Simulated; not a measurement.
**NiP, response to strain**

Consider NiP (space group Pbca, No. 61; a = 4.8027 Å, b = 6.8720 Å, c = 5.9397 Å; non-magnetic). Axes: x, y, z lie along a, b, c of the conventional cell.

Strains are applied to the cell and any free atomic positions relax; under biaxial strain the out-of-plane vector relaxes too.

Method: PBEsol (PAW, no spin-orbit coupling).

Notes on the quantities. pressure: mean of the normal stresses, compression positive.

| variant | pressure | volume per atom |
|---|---|---|
| base | 0.0 GPa | 12.25 Å³ |
| biaxial strain −2.98 %, plane normal [001], relaxed out of plane | 6.1 GPa | 11.87 Å³ |
| isotropic strain −2.30 % | ? | 11.43 Å³ |
| uniaxial strain ε_yy = +2.01 % | ? | 12.50 Å³ |

Q: Some entries are withheld; estimate them.

A: 
- isotropic strain −2.30 %, pressure: 14.3 GPa
- uniaxial strain ε_yy = +2.01 %, pressure: -3.4 GPa

Without a gap, meshes like the base's 8×6×7 leave anisotropic stresses uncertain by several tenths of a GPa, and small strain energies with them. No phonon test of stability was made. Starting moments died away, wholly or in part, for the base; another magnetic solution may exist. All final runs are without spin polarisation.
